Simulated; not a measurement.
How the band gap of ZnGaNO (model structure, started from the AlSiCN type, P3m1, No. 156, 4 atoms in the cell) moves with the method

No measured value is used here.

```tsv
level (code)	value (eV)
LDA	[?]
PBEsol	1.26 (direct)
PBEsol+SOC	1.25 (direct)
r²SCAN	1.74 (direct)
r²SCAN+SOC	1.74 (direct)
dielectric-dependent PBEsol hybrid	2.74 (direct)
HSE06	2.68 (direct)
HSE06+SOC	2.67 (direct)
PBE0	3.36 (direct)
```

Question: Some entries are withheld; supply them.

Answer: 
- LDA, value (eV): 1.29 (direct)

Computed values are for a static lattice. Spin–orbit coupling is included only where a level's name says +SOC; with heavier elements it mostly lowers gaps and can invert bands.  The dielectric-dependent PBEsol hybrid took an exact-exchange fraction of 0.185 (1/ε∞ as computed). Dielectric-dependent PBEsol hybrid, HSE06, HSE06+SOC, PBE0: the gap is read on the k mesh or supercell of the run alone and can be too large. Values are at the PBEsol cell. Cutoffs and k meshes differ between the levels. The program's density-functional and Hartree–Fock values are scalar-relativistic unless marked +SOC, with PAW data made under PBE.

A model structure was made by putting elements into a prototype or built by hand; it is no filed structure, need not be a known phase, and can be a saddle point held by its symmetry.
